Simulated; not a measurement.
# C on the 1x1 (100) surface of rock-salt TiN (cut with top plane N + Ti), one in a 3x3 cell, started at the site 'top Ti'

Host crystal: rock-salt TiN, a metal or without a clear band gap (PBE).

Level of theory: PBE (plane waves to 420 eV, PAW).

Model: 73-atom slab, 6.5 Å thick at the start under the adsorbate (thin: gaps and levels are the slab's own), 4x4x1 mesh, Fermi-Dirac 0.1 eV, dipole correction, 36 atoms held, the rest relaxed; symmetry of the start imposed; spin-polarised, no spin-orbit, no U, no dispersion correction. At the end it is bonded to Ti. In PBE this state lies 2.95 eV over the lowest of the starts that converged ('top N', where the adsorbate paired with a surface N atom).

```yaml
adsorption_energy_against_an_atom_of_graphite: 120.2 kcal/mol
work_function_of_the_top_face: 3.94 eV
change_of_the_work_function: 1.11 eV
change_of_the_step_from_the_bottom_to_the_top_vacuum_level_against_the_clean_slab: 1.08 eV
energy_released_by_relaxation: 0.82 eV
height of the binding atom over the mean of the host atoms within 0.3 Å of the top one: 210.9 pm
magnetic_moment_of_the_cell: 1.47 μB
nearest_host_atoms_of_the_binding_atom: Ti at 1.87 Å, N at 3.08 Å, N at 3.08 Å
largest_move_of_a_host_atom: 0.44 Å
cost: around 3 core-hours (rough)
```

A negative adsorption energy means that the adsorbate is more stable on the surface than in its reference.
